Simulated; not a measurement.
## SrO: energy against volume

SrO (rock salt, Fm-3m, 17.525 Å³/atom at rest, cube axes along x, y and z) under an equal strain ε along all three axes. PBE in a plane-wave DFT program (PAW, default set), 420 eV, 11×11×11 Γ-centred mesh, Fermi-Dirac smearing 0.05 eV; ions are relaxed within the symmetry of each cell.

Here V stands for volume and E for E less E0.

| volume (Å³/atom) | E less E0 (meV/atom) | pressure (GPa) |
|---|---|---|
| 15.994 | ? | ? |
| 16.494 | 17.89 | 5.88 |
| 16.748 | 9.90 | 4.25 |
| 17.004 | 4.33 | 2.73 |
| 17.263 | 1.08 | 1.32 |
| 17.525 | 0.00 | 0.00 |
| 17.789 | 1.01 | -1.22 |
| 18.056 | 3.98 | -2.36 |
| 18.325 | 8.87 | -3.41 |
| 18.597 | 15.52 | -4.39 |

Question: Fit E against V with the third-order Birch-Murnaghan form, a cubic in V^(-2/3), and predict the withheld value at V = 15.994.

Answer: With u = V^(-2/3) - 0.148, the rows have u = 0.006330, 0.004765, 0.003228, 0.001712, 0.000216, -0.001254, -0.002704, -0.004130, -0.005536. Least squares gives E = 0.017 - 194.5·u + 473571·u² + 508245·u³. Residuals (row less fit): 0.000, 0.002, -0.011, 0.005, 0.003, 0.005, -0.015, 0.008, -0.001; standard error 0.010 (degrees of freedom: 5). Its minimum lies at u = 0.000205, so V0 = (0.148205)^(-3/2) = 17.53. There d²E/du² = 947800, so B0 = (4/9) × 17.53^(-7/3) × 947800 × 0.160218 = 84.6 GPa (the last factor turns the table's units into GPa). At the withheld row, u = 0.009530, so E = 0.017 - 194.5 × 0.009530 + 473571 × 0.009530² + 508245 × 0.009530³ = 41.613 meV/atom. The calculation gives 41.69 meV/atom, 0.077 meV/atom above the prediction (0.2 % of the range of E in the table). The row lies outside the fitted rows, so this is an extrapolation. From the scatter of the fitted rows alone, a prediction at this place has a standard error of 0.048 meV/atom, so the miss is 1.6 times that.

Other structures, which can take over under pressure, weren't tried. Rows are the converged runs of the series near zero and its far end; series whose fitted rows scatter by over a few per cent of the range, as at a crossing or softening among them, aren't shown in this form.
